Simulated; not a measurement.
# Ca2ZnN2 (I4/mmm, No. 139)

All values below come from HSE06 (plane waves, PAW).

Numerical settings: plane-wave cutoff 500 eV, 8×8×8 k mesh, gaussian smearing 0.02 eV, scalar-relativistic PAW data made under PBE.

Cell: relaxed with r²SCAN: a = b = 3.5711 Å, c = 12.5058 Å, α = β = γ = 90.00°.

```json
{
 "band_gap": "1.65 eV (on the SCF k mesh)"
}
```

Measured, for comparison: band gap 1.6 eV (temperature not stated, not corrected to a static lattice; as tabulated in Kumar and Gautam (2023), arXiv:2209.12458).

Note: cell and atoms aren't relaxed at this level (largest force component 0.14 eV/Å, pressure 0.7 GPa).

It cost about 6 core-minutes (a rough figure) of CPU time.
